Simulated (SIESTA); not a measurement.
## Short convergence ladders for a (110) slab of PbSe (cut from a parent of space group no. 225; 8 atoms in the cell)

```
PbSe
1.0
    6.10164     0.00000     0.00000
    0.00000     4.31451     0.00000
    0.00000     0.00000    20.47182
Pb Se
4 4
Direct
  0.00000   0.25000   0.44731
  0.50000   0.75000   0.34193
  0.00000   0.25000   0.65807
  0.50000   0.75000   0.55269
  0.00000   0.75000   0.34193
  0.50000   0.25000   0.44731
  0.00000   0.75000   0.55269
  0.50000   0.25000   0.65807
```

Base method: GGA PBE, numerical atomic orbitals TZP, PseudoDojo PBE standard norm-conserving potentials (rewritten from UPF to PSML) (SIESTA).

Base settings: XC.functional = GGA; XC.authors = PBE; potentials = PseudoDojo PBE standard; PAO.BasisSize = TZP; PAO.EnergyShift = 0.005 Ry; MeshCutoff = 400 Ry; kgrid.MonkhorstPack = 2 3 1; OccupationFunction = FD; ElectronicTemperature = 0.01 eV; MaxSCFIterations = 150.

Core times come from one kind of shared machine, to one figure; runs under 30 s give none.

**The vacuum**

The mesh stays at the base's, so the ladder's end is converged at best in this setting alone.

Only quantities that move along the ladder and can be compared are tabulated; forces are left out, as grid noise moves with the cell; the gap is left out on so coarse a mesh.

| vacuum between outermost atoms (Å) | free energy less the last step's (meV/atom) | core time / last (rough) |
|---|---|---|
| 3.0 | -109.02 | 1 |
| 4.0 | -48.53 | 1 |
| 5.0 | -23.52 | 2 |
| 6.0 | -6.58 | 1 |
| 7.0 | -0.33 | 1 |
| 8.0 | -0.18 | 1 |
| 10.0 | -0.11 | 1 |
| 12.0 | 0.23 | 1 |
| 14.0 | -0.05 | 1 |
| 17.0 | -0.03 | 1 |
| 20.0 | -0.10 | 1 |
| 25.0 | -0.06 | 1 |
| 30.0 | 0.00 | 1 |

Smallest vacuum between outermost atoms (Å) that holds the free energy within 1 meV/atom of the last step, with all finer ones: 7.0; the step before is off by 6.6 meV/atom.

**The k-point mesh**

Only quantities that move along the ladder and can be compared are tabulated.

```csv
kgrid.MonkhorstPack,free energy less the last step's (meV/atom),largest difference of a force vector from the last step's (eV/Å),core time / last (rough)
1 2 1,-726.95,0.659,1
2 2 1,164.10,0.429,0.8
2 3 1,115.03,0.383,1
3 4 1,-23.30,0.100,0.8
4 5 1,5.91,0.065,0.9
4 6 1,5.62,0.053,0.8
5 7 1,-0.50,0.020,0.8
6 8 1,0.24,0.012,0.9
7 9 1,0.09,0.007,0.8
8 11 1,-0.01,0.002,1.0
9 12 1,0.05,0.001,1
10 14 1,0.00,0.000,1
```

Coarsest kgrid.MonkhorstPack that holds the forces within 0.005 eV/Å of the last step, with all finer ones: 8 11 1; the step before is off by 0.007 eV/Å.

Coarsest kgrid.MonkhorstPack that holds the free energy within 1 meV/atom of the last step, with all finer ones: 5 7 1; the step before is off by 5.6 meV/atom.

Two neighbours can agree and both be off: 4 5 1 and 4 6 1 differ by 0.29 meV/atom in the free energy, yet lie about 5.6 meV/atom from the last step.

**The cutoff of the real-space grid**

The mesh stays at the base's, so the ladder's end is converged at best in this setting alone.

Only quantities that move along the ladder and can be compared are tabulated; the gap is left out on so coarse a mesh.

```tsv
MeshCutoff	free energy less the last step's (meV/atom)	largest difference of a force vector from the last step's (eV/Å)	core time / last (rough)
200 Ry (214 Ry used)	-15.31	0.006	0.2
240 Ry (243 Ry used)	-8.29	0.011	0.3
280 Ry (304 Ry used)	-5.47	0.004	0.4
340 Ry (342 Ry used)	-3.56	0.003	0.3
400 Ry (412 Ry used)	-2.01	0.001	0.5
480 Ry (481 Ry used)	-1.06	0.001	0.4
600 Ry (601 Ry used)	-0.55	0.001	0.6
800 Ry (855 Ry used)	0.00	0.000	1
```

Coarsest MeshCutoff that holds the forces within 0.005 eV/Å of the last step, with all finer ones: 280 Ry (304 Ry used), at about 0.4 of the last step's time; the step before is off by 0.011 eV/Å.

State of the free energy at the end of the ladder: still drifting one way, by 1.1 meV/atom over the last two steps, so the last step is no safe reference.

On the base run: the starting cell has typed, rounded lattice constants, without a prior relaxation at this level. The slab is cut from that crystal, and its faces are unrelaxed. Its lattice was rescaled by up to half a per cent. Spin polarisation is off, though cut faces can carry moments; a gap of a slab can lie between surface states. Values carry the incompleteness of an atom-centred basis. In the base run, forces exceed 1 eV/Å.

Left out of this page: 1 run of the series outside the window shown, repeating another row's setting, or not comparable.
